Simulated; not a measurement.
The starting structures come from a database of crystals and need not be the phases stable at ambient conditions.

By PBEsol, the system below comes out a metal.

Number of open channels a spin (the run has no spin polarisation) at the Fermi level over the two-dimensional zone of In2Pt (Fm-3m, not sure to be the ambient phase, 3 atoms a cell, 22.0 Å³ an atom, -2 GPa at this level), current along the normal of (001), in fractions of the in-plane reciprocal vectors; no spin-orbit coupling.

Method: PBEsol (plane waves, PAW).

```
|00000636666666360000|
|00006639666669366000|
|00066399966699936600|
|00666666999996666660|
|66636999999999996366|
|63396999999999996933|
|66996999999999996996|
|66699999999999999966|
|66669999999999999666|
|66669999999999999666|
|66669999999999999666|
|66699999999999999966|
|66996999999999996996|
|63396999999999996933|
|66636999999999996366|
|00666666999996666660|
|00066399966699936600|
|00006639666669366000|
|00000636666666360000|
|00000666666666660000|
```
Scale: ten equal steps from 0 (start of '0') to 3 (end of '9'), in the order '0123456789'; x runs from -0.500 to 0.450, y from -0.500 (bottom) to 0.450 (top).

Problem. The cell's area is 20.55 Å². Estimate the mean number of channels and the conductance per area of one spin.

Solution. Mean 2.09 channels, 14 % of the zone closed; G/A = 3.874 × 10⁻⁵ S × 2.09 / 20.55 Å² = 0.39 × 10¹⁵ S/m².
